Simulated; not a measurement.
The parent structure is Cs$_{2}$AgBiBr$_{6}$ (space group Fm-3m, No. 225; a = 11.477 Å).

(Cell as relaxed with PBE.)

Levels (PAW, earlier PAW set): PBE (420 eV, spin-orbit coupling left out); r2SCAN (500 eV, no spin-orbit coupling).

Each level relaxes its own structure.

```tsv
base	PBE	r2SCAN
volume per atom	37.79 Å³	36.49 Å³
lattice parameter a	11.477 Å	11.344 Å
band gap	1.33 eV	1.67 eV
```

It is then changed as follows: cell and atoms relaxed at a pressure of 60 GPa.

```
quantity              PBE    r2SCAN
---------------  --------  --------
volume per atom  20.62 Å³  20.68 Å³
band gap             zero      zero
```

PBE's volume per atom lies 0.06 Å³ below r2SCAN's (0.3 %); the two agree on the band gap. Neither level is exact; r2SCAN is the comparison here, not a measurement.

A case with no gap was solved on a k-mesh chosen for an insulator, which is coarse for it. Spin-orbit coupling, missing from the scalar runs, can matter with Bi. Load acts through the strain it causes; cell and atoms are relaxed under it. Stability against distortions was not tested. No other phases were tried under pressure. No Hubbard U is applied, and correlation can decide whether such a compound is a metal. The final runs are not spin-polarised. The zero or small gap of Cs2AgBiBr6 under pressure 60 GPa can change with the level of theory.
